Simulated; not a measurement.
Relaxation of the outer planes of the (321) surface of fcc La in its 1x1 cell, outermost plane spacing 0.71 Å in the ideal cut.

The numbers are results of PBE (plane waves to 420 eV, PAW), not measurements.

Slab: 15 atoms, 9.9 Å thick at the start (thin: gaps and levels are the slab's own); k 6x5x1, smearing 0.1 eV, dipole-corrected; all atoms relaxed; symmetry of the start imposed; no spin, no spin-orbit, no U.

| plane | atoms | bulk spacing to the next (Å) | relaxed spacing (Å) | change (%) | rumpling (Å) |
|---|---|---|---|---|---|
| 1 | La | 0.706 | [?] | [?] | 0.00 |
| 2 | La | 0.706 | 0.533 | -24.5 | 0.00 |

Q: Fill in the missing entries.

A: 
- 1, relaxed spacing (Å): 0.557
- 1, change (%): -21.2
